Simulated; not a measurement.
**AlN, point defects**

The parent structure is a 16-atom supercell of AlN in the wurtzite structure (space group P6_3mc, No. 186) at its relaxed geometry.

```xyz
16
Lattice="6.2134 0.0000 0.0000 -3.1067 5.3810 0.0000 3.1067 5.3810 4.9785" Properties=species:S:1:pos:R:3 pbc="T T T"
Al     3.1067     7.1746     4.9615
Al     1.5534     9.8651     4.9615
Al     6.2134     7.1746     4.9615
Al     4.6601     9.8651     4.9615
Al     4.6601     6.2778     2.4723
Al     6.2134     3.5873     2.4723
Al     1.5534     6.2778     2.4723
Al     3.1067     3.5873     2.4723
N      3.1067     7.1746     1.8829
N      4.6601     4.4841     1.8829
N      0.0000     7.1746     1.8829
N      1.5534     4.4841     1.8829
N      4.6601     6.2778     4.3721
N      3.1067     8.9683     4.3721
N      7.7668     6.2778     4.3721
N      6.2134     8.9683     4.3721
```

One neutral defect a cell, atoms relaxed at fixed cell.

Level of theory: r2SCAN (PAW; 500 eV plane waves; spin-orbit coupling left out).

```csv
case,largest displacement of a host atom from its site in the perfect cell,pressure
perfect supercell,–,0.0 GPa
"Al interstitial (started 1.90 Å from the nearest host atom), symmetric start",0.21 Å,25.1 GPa
Al vacancy,(withheld),(withheld)
"N interstitial (started 1.98 Å from the nearest host atom), symmetric start",0.11 Å,11.0 GPa
Al interstitial (started 1.98 Å from the nearest host atom),0.21 Å,25.1 GPa
"N on a Al site (antisite), symmetric start",0.17 Å,1.2 GPa
```

### Question
Complete the table.

### Answer

- Al vacancy, largest displacement of a host atom from its site in the perfect cell: 0.30 Å
- Al vacancy, pressure: 5.4 GPa

Other magnetic orders, which the real material may have, were not ruled out. In so small a cell the defect repeats every few ångströms: this is an ordered compound, not a dilute defect. The mesh was chosen for an insulator and is coarse for the gapless case. Defects with a symmetric start kept the site's symmetry and may sit on a saddle; the others started slightly shaken. Seeded moments were not kept for N on a Al site (antisite).
